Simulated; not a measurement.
Start from Si in the diamond structure (space group Fd-3m, No. 227; a = 5.4703 Å). Axes: x, y, z lie along the cube axes.

All numbers come from PBE, PAW, 420 eV (spin-orbit coupling left out).

Perturbation: uniaxial strain ε_zz = −1.50 %, all other strain components held at zero, atoms relaxed at fixed cell.

### Question
Predict the stress tensor and what it implies for the stiffness.

### Answer
Stress of the strained cell less that of the base (GPa, compression positive):
```
   0.91    0.00    0.00
   0.00    0.91    0.00
   0.00    0.00    2.32
```

Then −Δσ_ii/ε with ε = -0.0150 gives secant stiffness values (nonlinear terms included at this strain): C33 ≈ 155 GPa, C13 ≈ 60 GPa and C23 ≈ 60 GPa.

Whether these cells are dynamically stable was not tested.
